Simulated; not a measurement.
Consider the following.

End structure of the (100) surface of silicon, 2 pairs of surface atoms bonded, Ge on one of 4 atoms under the surface, no caps (bottom of the slab: built like the top, H on every dangling bond, free):

```xyz
44
Lattice="7.7357 0.0000 0.0000 0.0000 7.7357 0.0000 0.0000 0.0000 30.5000" Properties=species:S:1:pos:R:3 pbc="T T T"
Si     0.0000     0.7265     9.8020
Si     0.0000     3.1420     9.8029
Si     3.8679     0.7265     9.8023
Si     3.8679     3.1420     9.8028
Si     1.9340     3.7661    11.0184
Si     1.9338     0.1031    11.0179
Si     5.8017     3.7661    11.0184
Si     5.8019     0.1031    11.0179
Si     1.9340     1.9345    12.5042
Si     1.9339     5.8027    12.2810
Si     5.8018     1.9345    12.5042
Si     5.8019     5.8027    12.2810
Si     3.8679     5.8015    13.6946
Si     3.8679     1.9341    13.8229
Si     0.0000     5.8014    13.6946
Si     0.0000     1.9337    13.8230
Si     3.8679     3.8679    15.1275
Si     3.8679     0.0000    15.1275
Si     0.0000     3.8679    15.1275
Si     0.0000     0.0000    15.1275
Si     5.8018     0.0000    16.4950
Si     5.8018     3.8679    16.4950
Si     1.9339     0.0000    16.4950
Si     1.9339     3.8679    16.4950
Si     5.7991     5.8068    17.9300
Si     5.8067     1.9322    17.7996
Si     1.9366     5.8068    17.9300
Si     1.9290     1.9322    17.7996
Si     0.0000     1.9987    19.1342
Si     0.0000     5.7361    19.3328
Si     3.8679     2.0225    19.1173
Si     3.8679     5.7892    19.3487
Ge     0.0000     0.0340    20.7019
Si     0.0000     3.7641    20.6852
Si     3.8679     0.1084    20.6070
Si     3.8679     3.7920    20.6784
Si     1.9402     3.4244    22.0741
Si     1.9596     1.2330    21.3480
Si     5.7956     3.4244    22.0741
Si     5.7762     1.2330    21.3480
H      0.0000     0.1958     8.3957
H      0.0000     3.6727     8.3967
H      3.8679     0.1957     8.3960
H      3.8679     3.6725     8.3965
```

Set-up: 44 atoms, 14.0 Å thick at the start with caps and adatoms; mesh 4x4x1; 0.025 eV smearing; dipole correction on; 8 atoms held, the rest relaxed; held to the start's symmetry, so lower structures may exist; no spin, no spin-orbit, no U. In PBE it lies 0.07 eV a 1x1 cell over the lowest computed structure of the same composition (2 pairs of surface atoms bonded, Ge on one of 4 surface atoms, no caps).

Q: Predict the highest filled level below the top vacuum level from PBE.

A: 5.06 eV

Q: Give the gap of the slab on its k-mesh at the level PBE.

A: 0.39 eV
